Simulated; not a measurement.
The reference is KI in the rock salt structure (space group Fm-3m, No. 225; a = 7.0056 Å). Axes: x, y, z lie along the cube axes.

It is then changed as follows: the cell is stretched by 3.00 % along z with no lateral relaxation, atoms relaxed at fixed cell.

Calculations: Kohn–Sham DFT with the PBEsol functional, run with PAW and 420 eV plane waves, scalar-relativistic without spin-orbit coupling.

Q: Give the band edges at the high-symmetry points of the new zone, measured from its valence-band maximum.

A: 
```tsv
point	valence edge (eV)	conduction edge (eV)
Γ	0.00	3.81
X	-0.37	4.84
P	-0.57	6.30
N	-0.34	5.38
M	-0.34	4.86
S	-0.37	5.60
S₀	-0.37	5.60
R	-0.63	6.23
G	-0.63	6.23
```

The gap is 3.81 eV, direct at Γ.

Spin-orbit coupling, missing from the scalar runs, can matter with I. The cells carry an imposed strain or load. No phonon test of stability was made. k-point labels follow each cell's own Brillouin zone.
